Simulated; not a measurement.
# The (10-1) surface of monoclinic HfO2 in its 1x1 cell (cut with top plane Hf + O, bottom plane Hf + O), relaxed from an ideal cut (the real face may reconstruct), outermost plane spacing 0.16 Å in the ideal cut (one of several cuts of this face), with 1 Hf a cell over the bulk's ratio (in the relaxation O ended outermost)

Method: r2SCAN, at the PBE geometry (plane waves to 500 eV, PAW).

Model: 34-atom slab, Hf12O22, 10.6 Å thick at the start, 5x4x1 mesh, Fermi-Dirac 0.025 eV, dipole correction, single point; on the structure that PBE left under its start's symmetry; no spin, no spin-orbit, no U.

* **ionisation potential (bulk valence edge below the top vacuum level)**: 8.19 eV
* **electron affinity (the ionisation potential less the bulk band gap)**: 3.65 eV
* **cost**: roughly 7 core-minutes
